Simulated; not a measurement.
# How far PBE and PBEsol part for KMgF3

The reference is KMgF$_{3}$ in the cubic perovskite structure (space group Pm-3m, No. 221; a = 4.054 Å).

(Cell as relaxed with PBE.)

Levels (PAW): PBE (420 eV, no spin-orbit coupling); PBEsol (420 eV, no SOC).

Each level relaxes its own structure.

| quantity | PBE | PBEsol |
|---|---|---|
| volume per atom | 13.33 Å³ | [?] |
| lattice parameter a | 7.661 bohr | [?] |
| band gap | 6.96 eV | [?] |
| gap character | indirect, R → Γ | [?] |
| electron mass | 0.52 mₑ | [?] |

**Question.** Predict the PBEsol column.

**Answer.** 
- volume per atom, PBEsol: 12.72 Å³
- lattice parameter a, PBEsol: 7.542 bohr
- band gap, PBEsol: 7.12 eV
- gap character, PBEsol: indirect, R → Γ
- electron mass, PBEsol: 0.51 mₑ

PBE's volume per atom lies 0.61 Å³ above PBEsol's (4.8 %); PBE's lattice parameter a lies 0.119 bohr above PBEsol's (1.6 %); PBE's band gap lies 0.16 eV below PBEsol's; the two agree on the gap character. Neither level is exact; PBEsol is the comparison here, not a measurement.

Masses are band curvatures over ±0.01 Å⁻¹ around the edge. No phonon test of stability was made.
